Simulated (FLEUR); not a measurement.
Worked example: self-consistent single point of CsBr (Pm-3m, 2 atoms in the cell) in FLEUR.

Computed with LDA (Perdew-Zunger), all-electron FLAPW (FLEUR), scalar-relativistic valence.

```xyz
2
Lattice="4.3382 0.0000 0.0000 0.0000 4.3382 0.0000 0.0000 0.0000 4.3382" Properties=species:S:1:pos:R:3 pbc="T T T"
Cs     0.0000     0.0000     0.0000
Br     2.1691     2.1691     2.1691
```

Reference input (self-consistent single point, DFT, PBE, all-electron FLAPW (FLEUR), scalar-relativistic valence): Kmax = 3.8 1/bohr; GmaxXC = 11.4 1/bohr; xcFunctional = pbe; jspins = 1; l_soc = F; mode = hist; fermiSmearingEnergy = 0.0001 Htr; mesh (inpgen div1-3) = 6 6 6; inpgen gamma flag = true; Gmax = 11.4 1/bohr; numbands = 0; maxIterBroyd = 25. This run's input differs from it in these lines:

```diff
@@ -14,2 +14,3 @@
 &comp jspins=1 /
+&exco xctyp='pz' /
 &kpt div1=6 div2=6 div3=6 gamma=t /
@@ -26,3 +27,3 @@
       <coreElectrons ctail="T" frcor="F" kcrel="0" coretail_lmax="0"/>
-      <xcFunctional name="pbe" relativisticCorrections="F"/>
+      <xcFunctional name="pz" relativisticCorrections="F"/>
       <magnetism jspins="1"/>
```

Output (repeated stretches shortened):

```
 Iteration:     1   Distance:       3.47668112 me/bohr^3
 Iteration:     2   Distance:       3.12817664 me/bohr^3
 Iteration:     3   Distance:       1.63083632 me/bohr^3
 Iteration:     4   Distance:       0.91112746 me/bohr^3
 Iteration:     5   Distance:       0.60466143 me/bohr^3
   [... 5 lines left out ...]
 Iteration:    11   Distance:       0.00031007 me/bohr^3
 Iteration:    12   Distance:       0.00018722 me/bohr^3
 Iteration:    13   Distance:       0.00005945 me/bohr^3
 Iteration:    14   Distance:       0.00000465 me/bohr^3
 Run finished successfully
 Stop message:
   Structural relaxation: Done

[file out, last iteration]
             iter=     15
[...]
          total density-effective poten   -1.7244441353E+04
          total charge density-energy d   -2.7558315452E+02
 Updated energy parameters for spin:           1
[...]
 fermi energy and band-weighting factors:

[...]
FERMIE:
          first approx. to ef    (T=0)  :   0.072949 htr   (energy of the highest occ. eigenvalue)
          number of occ. states  (T=0)  :        160
          first approx. to seigv (T=0)  :  -2.752929 htr
          sum of weights of occ. states :   8.000000
          sum of semicore charge        :   0.000000 e
FERHIS:  Fermi-Energy by histogram:
          bandgap                     :   0.149695 htr
   [... lines left out ...]
          charge neutrality (T=0)     :   0.000000    (zero if the highest occ. eigenvalue is "entirely" occupied)
 Direct bandgap for spin            1 :   0.15001901832575132       Htr
 ---->    free energy=                    -10387.6969314763 htr
   [... lines left out ...]
      extrapolation for T->0
 ---->    total electron energy=          -10387.6969314763 htr
 ***** TOTAL FORCES ON ATOMS *****
 TOTAL FORCE FOR ATOM TYPE=  1  X=  0.000   Y=  0.000   Z=  0.000
                       FX_TOT= 0.000000 FY_TOT= 0.000000 FZ_TOT= 0.000000
 TOTAL FORCE FOR ATOM TYPE=  2  X=  4.099   Y=  4.099   Z=  4.099
                       FX_TOT= 0.000000 FY_TOT= 0.000000 FZ_TOT= 0.000000
 Structural relaxation: Done
```

The run converged in 14 iterations. FLEUR gives forces in its relaxation mode, with a further iteration, so its stop message speaks of a relaxation. Against the reference run the gap on the mesh goes from 4.474 to 4.073 eV.

The starting cell comes from a database of computed structures (which also holds hypothetical and non-ambient phases and stackings), without a prior relaxation at this level. Its lattice was rescaled by a random factor within 2.5 % of one. Values depend on the basis (sphere radii, cutoffs, local orbitals), which need not be converged.

Cost on one core of a shared machine: roughly 40 s.
